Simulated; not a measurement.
## Several settings converged on CsPbCl3 (Pm-3m, 5 atoms in the cell)

```yaml
crystal:
  lattice:
    - [5.63805, 0.00000, 0.00000]
    - [0.00000, 5.63805, 0.00000]
    - [0.00000, 0.00000, 5.63805]
  atoms:
    - { symbol: Cs, position: [0.00000, 0.00000, 0.00000] }
    - { symbol: Pb, position: [0.50000, 0.50000, 0.50000] }
    - { symbol: Cl, position: [0.50000, 0.00000, 0.50000] }
    - { symbol: Cl, position: [0.00000, 0.50000, 0.50000] }
    - { symbol: Cl, position: [0.50000, 0.50000, 0.00000] }
```

Base method: PBE (plane waves, PAW).

Base settings: basis.ecutwfc = 420 eV; kpoints.mp_grid.grid = 5 5 5; hamiltonian.xc = pbe; hamiltonian.pseudopotentials = {kind: paw} (the program's default PAW files); scf.occupations.method = fermi_dirac; scf.occupations.width = 0.05 eV.

Core times come from one kind of shared machine, to one figure; runs under 30 s give none.

**Zone-centre phonons against the cutoff**

In this ladder: scf.occupations.method = fixed; scf.occupations.width = default; phonons.method = dfpt; phonons.dielectric = true; phonons.rigid_motions = translations.

The mesh stays at the base's, so the ladder's end is converged at best in this setting alone.

Frequencies are those of the unrelaxed cell, without the LO-TO term of polar crystals.

Only quantities that move along the ladder and can be compared are tabulated.

ε∞ and Born charges come from denser meshes that the program picks itself.

| basis.ecutwfc | highest zone-centre frequency (cm⁻¹) | lowest optical frequency (cm⁻¹) | largest Born charge (mean of the diagonal) (e) | mean ε∞ | core time / last (rough) |
|---|---|---|---|---|---|
| 210 eV | 167.4 | 13.2 | 3.709 | 3.754 | 0.3 |
| 250 eV | 161.7 | 16.6 | 3.861 | 3.844 | 0.3 |
| 295 eV | 146.8 | 16.5 | 3.906 | 3.865 | 0.3 |
| 355 eV | 146.6 | 17.0 | 3.909 | 3.867 | 0.5 |
| 420 eV | 146.7 | 17.0 | 3.909 | 3.867 | 0.6 |
| 630 eV | 146.6 | 17.0 | 3.908 | 3.867 | 1 |

Coarsest basis.ecutwfc that holds the largest Born charge (mean of the diagonal) within 0.02 e of the last step, with all finer ones: 295 eV, at about 0.3 of the last step's time; the step before is off by 0.047 e.

Coarsest basis.ecutwfc that holds the mean ε∞ within 0.01 of the last step, with all finer ones: 295 eV, at about 0.3 of the last step's time; the step before is off by 0.023.

Coarsest basis.ecutwfc that holds the highest zone-centre frequency within 5 cm⁻¹ of the last step, with all finer ones: 295 eV, at about 0.3 of the last step's time; the step before is off by 15 cm⁻¹.

**The force threshold of a relaxation**

On CsPbCl₃ (P4mm, 5 atoms in the cell): one atom moved by 0.15 angstrom.

In this ladder: relax = atoms.

The mesh stays at the base's, so the ladder's end is converged at best in this setting alone.

Only quantities that move along the ladder and can be compared are tabulated.

| relax.f_tol | free energy less the last step's (meV/atom) | largest force left (eV/Å) | relaxation steps |
|---|---|---|---|
| 0.2 eV/Å | 0.43 | 0.0378 | 2 |
| 0.1 eV/Å | 0.43 | 0.0378 | 2 |
| 0.05 eV/Å | 0.43 | 0.0378 | 2 |
| 0.03 eV/Å | 0.22 | 0.0248 | 2 |
| 0.02 eV/Å | 0.00 | 0.0028 | 6 |
| 0.005 eV/Å | 0.00 | 0.0016 | 7 |
| 0.001 eV/Å | 0.00 | 0.0003 | 7 |

Coarsest relax.f_tol that holds the largest force left within 0.005 eV/Å of the last step, with all finer ones: 0.02 eV/Å; the step before is off by 0.024 eV/Å.

Coarsest relax.f_tol that holds the free energy within 0.2 meV/atom of the last step, with all finer ones: 0.02 eV/Å; the step before is off by 0.22 meV/atom.

Two neighbours can agree and both be off: 0.2 eV/Å and 0.1 eV/Å differ by 0.00 meV/atom in the free energy, yet lie about 0.43 meV/atom from the last step.

On the base run: the starting cell has typed, rounded lattice constants, without a prior relaxation at this level. Its lattice was rescaled by up to half a per cent. A gap is left out here, as mesh or smearing make it unsure.

Keys are those of the program.
